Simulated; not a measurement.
Base system: SnTe in the rock salt structure (space group Fm-3m, No. 225; a = 6.370 Å). Axes: x, y, z lie along the cube axes.

All numbers come from r2SCAN, no SOC.

Base values:

The volume per atom is 32.31 Å³, the band gap is 0.13 eV and the pressure is 0.0 GPa.

Modification: tensile biaxial strain of 0.92 % in the plane normal to [111], as in epitaxy on a mismatched substrate; the out-of-plane cell vector relaxes, while symmetry holds the atoms at inversion centres, so the polar shift of Sn against Te known from SnTe at low temperature can't appear.

**Question.** Estimate the effect on the volume per atom, band gap, pressure and energy relative to the base.

**Answer.** The volume per atom grows by 0.31 Å³ to 32.62 Å³; the band gap shrinks from 0.13 eV to 0.03 eV; the pressure (mean of the normal stresses, compression positive) goes from zero to -0.4 GPa; the energy grows by 1.2 meV/atom.

Spin-orbit coupling, missing from the scalar runs, can matter with Te. No phonon test of stability was made. The final runs are not spin-polarised. The gap left under strain is smaller than the smearing width of 0.05 eV. SnTe is a narrow-gap semiconductor in experiment too, but whether so small a gap closes under strain can hang on the functional and on the missing spin-orbit coupling.
